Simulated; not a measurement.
Base system: CrCuO$_{2}$ (space group R-3m, No. 166; a = 2.964 Å, c = 16.920 Å (hexagonal axes); ferromagnetic).

Structures relaxed with plane-wave PAW DFT at the PBEsol level (unnamed code 420 eV), no spin-orbit coupling.

Base:

Simulated powder pattern, Cu Kα1, λ = 1.54056 Å (kinematic, ideal powder, no thermal factors, no anomalous dispersion; the 14 strongest lines at most, above 2 %, up to 2θ = 90°):

```csv
2θ (°),I/Imax (%),hkl
31.70,31,(006)
35.34,11,(101)
36.55,100,(012)
41.10,37,(104)
56.32,31,(018)
62.64,24,(110)
66.08,19,(1 0 10)
66.22,3.9,(0 0 12)
71.92,16,(116)
74.76,9.9,(202)
77.69,5.3,(024)
89.18,7.2,(208)
89.57,3.6,(0 1 14)
```

Perturbation: V takes the place of Cu on all its sites; the structure is relaxed again.

Predict the new powder pattern.


Simulated powder pattern, Cu Kα1, λ = 1.54056 Å (kinematic, ideal powder, no thermal factors, no anomalous dispersion; the 14 strongest lines at most, above 2 %, up to 2θ = 90°):

```csv
2θ (°),d (Å),I/Imax (%),hkl
15.04,5.887,11,(003)
30.34,2.944,34,(006)
35.93,2.498,4.3,(101)
37.03,2.426,100,(012)
41.17,2.191,33,(104)
44.07,2.053,5.5,(015)
55.24,1.661,35,(018)
63.12,1.472,4.3,(0 0 12)
63.85,1.457,24,(110)
64.33,1.447,22,(1 0 10)
72.32,1.306,15,(116)
76.17,1.249,9.3,(202)
78.85,1.213,4.5,(024)
89.38,1.095,7.5,(208)
```

The indices refer to each structure's own conventional cell; one index is shown for lines that coincide.

Whether these cells are dynamically stable was not tested. Seeded moments were not kept for Cu → V. No Hubbard U is applied and the magnetic state is the run's own (VCrO2 ferrimagnetic; CrCuO2 ferromagnetic); other magnetic orders, which need larger cells, were not tried and can change the gap.
